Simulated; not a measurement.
# Y: response to strain

Take Y in the hcp (Mg type) structure (space group P6_3/mmc, No. 194; relaxed with 0.1 eV smearing) as the base.

```
Y
1.0
    3.65235     0.00000     0.00000
   -1.82617     3.16303     0.00000
    0.00000     0.00000     5.70294
Y
2
Direct
  0.66667   0.33333   0.75000
  0.33333   0.66667   0.25000
```

Strains are applied to the cell and any free atomic positions relax.

Level of theory: PBE/PAW, no SOC.

Candidates:
(a) isotropic strain +0.50 %
(b) isotropic strain +2.50 %
(c) isotropic strain +1.50 %

Notes on the quantities. energy relative to the base: free energy F.

Task: Order them by energy relative to the base, lowest first.

Result: (a) isotropic strain +0.50 % (+0.9 meV/atom), (c) isotropic strain +1.50 % (+8.1 meV/atom), (b) isotropic strain +2.50 % (+22 meV/atom)

Stability against distortions was not tested. The final runs are not spin-polarised.
